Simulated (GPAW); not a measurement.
Worked example: self-consistent single point of SrTiO3 (Pm-3m, 5 atoms in the cell) in GPAW.

Level of theory: revPBE+U, GPAW PAW datasets revPBE (gpaw-data 1.0.1) (plane waves; GPAW).

```yaml
crystal:
  lattice:
    - [3.99369, 0.00000, 0.00000]
    - [0.00000, 3.99369, 0.00000]
    - [0.00000, 0.00000, 3.99369]
  atoms:
    - { symbol: Sr, position: [0.00000, 0.00000, 0.00000] }
    - { symbol: Ti, position: [0.50000, 0.50000, 0.50000] }
    - { symbol: O, position: [0.50000, 0.00000, 0.50000] }
    - { symbol: O, position: [0.00000, 0.50000, 0.50000] }
    - { symbol: O, position: [0.50000, 0.50000, 0.00000] }
```

Reference input (self-consistent single point, DFT revPBE, plane waves, GPAW PAW datasets revPBE (gpaw-data 1.0.1)): mode = pw; ecut = 900 eV; xc = revPBE; kpts = 4 4 4; mesh shift (steps) = 0 0 0; occupations.name = methfessel-paxton; occupations.width = 0.02 eV; occupations.order = 0; nbands = -4; convergence.density = 1e-05 e/electron; convergence.energy = 1e-05 eV/electron; convergence.bands = -2. This run's input differs from it in these lines:

```diff
@@ -17,2 +17,3 @@
             xc='revPBE',
+            setups={'Ti': ':d,3.0'},
             kpts={'size': (4, 4, 4), 'gamma': True},
```

Log, with long lists cut:

```
     iter     time        total  log10-change:
                         energy   eigst   dens
iter:   1 --:--:--   -42.093041   +0.53
iter:   2 --:--:--   -40.141340   -0.41  -0.94
iter:   3 --:--:--   -35.614679   +0.24  -1.00
iter:   4 --:--:--   -35.747592   -0.46  -1.35
iter:   5 --:--:--   -36.154810   -1.25  -1.43
   [... 6 lines left out ...]
iter:  12 --:--:--   -35.885081   -2.73  -2.59
iter:  13 --:--:--   -35.885668   -3.37  -3.02
iter:  14 --:--:--   -35.885360   -3.96  -2.89
iter:  15 --:--:--   -35.885049   -3.96  -2.90
iter:  16 --:--:--   -35.885086c  -4.17  -3.22
iter:  17 --:--:--   -35.885023c  -5.04  -3.35
iter:  18 --:--:--   -35.884981c  -5.03  -3.36
iter:  19 --:--:--   -35.884880c  -5.02  -3.52
iter:  20 --:--:--   -35.884854c  -5.29  -3.76
   [... 5 lines left out ...]
iter:  26 --:--:--   -35.884817c  -6.49  -4.47
iter:  27 --:--:--   -35.884817c  -6.86  -4.73
iter:  28 --:--:--   -35.884817c  -7.25  -4.75
iter:  29 --:--:--   -35.884817c  -7.10  -4.81
iter:  30 --:--:--   -35.884817c  -8.26c -5.22c
Converged after 30 iterations.

Dipole moment: (-0.000009, -0.000009, -0.000009) |e|*Ang

Energy contributions relative to reference atoms: (reference = -115856.614496)

Kinetic:        +31.930306
Potential:      -37.189484
External:        +0.000000
XC:             -31.348375
Entropy (-ST):   +0.000000
Local:           +0.722737
SIC:             +0.000000
--------------------------
Free energy:    -35.884817
Extrapolated:   -35.884817

Showing only first 2 kpts
 Kpt  Band  Eigenvalues  Occupancy
  0    18      5.65831    2.00000
  0    19      5.65831    2.00000
  0    20      8.30238    0.00000
  0    21      8.30238    0.00000

  1    18      5.44183    2.00000
  1    19      5.44183    2.00000
  1    20      8.37943    0.00000
  1    21      9.21624    0.00000

Fermi level: 6.78384

Gap: 2.219 eV
Transition (v -> c):
   [... lines left out ...]
Direct gap: 2.644 eV
   [... lines left out ...]
Energy (eV): -35.884817

Forces in eV/Ang:
  0 Sr   -0.00000   -0.00000   -0.00000
  1 Ti    0.00000    0.00000    0.00000
  2 O    -0.00000    0.00000   -0.00000
  3 O    -0.00000   -0.00000   -0.00000
  4 O    -0.00000   -0.00000    0.00000

Stress tensor:
     0.009494     0.000000     0.000000
     0.000000     0.009494     0.000000
     0.000000     0.000000     0.009494
Stress (GPa, Voigt): [1.5211 1.5211 1.5211 0.     0.     0.    ]
```

The run converged in 30 iterations. GPAW prints stress with tension positive. Against the reference run the gap on the mesh goes from 1.775 to 2.219 eV.

The starting cell comes from a database of computed structures (which also holds hypothetical and non-ambient phases and stackings), without a prior relaxation at this level. Its lattice was rescaled by a random factor within 2.5 % of one. Spin polarisation is off. The U value is a test value; Ti is formally d0 here, so the shell that U acts on is nominally empty.
